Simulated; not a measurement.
Given:

```xyz
8
Lattice="-3.5000 3.5000 4.2329 3.5000 -3.5000 4.2329 3.5000 3.5000 -4.2329" Properties=species:S:1:pos:R:3 pbc="T T T"
Ge     0.0000     0.0000     4.2329
Ag     0.0000     3.5000     2.1164
Ag     3.5000     0.0000     2.1164
S      1.3051     1.3051     2.9156
S      1.3051    -1.3051     5.5501
S      2.1949     2.1949    -1.3172
S     -1.3051     1.3051     5.5501
Ba     0.0000     0.0000     0.0000
```

No spin polarisation.

All numbers come from PBE/PAW, no spin-orbit coupling. Settings: 7×7×7 k-points, 0.05 eV Fermi–Dirac smearing.

Predict the band gap, gap character and width of the top valence band.


```json
{
 "band_gap": "0.46 eV",
 "gap_character": "indirect, M → Γ",
 "width_of_the_top_valence_band": "1.22 eV"
}
```

The cells carry an imposed strain or load. No phonon test of stability was made. The cell was made from BaAg2GeS4 (space group I-42m, No. 121) by this change: isotropic strain +2.25 %.
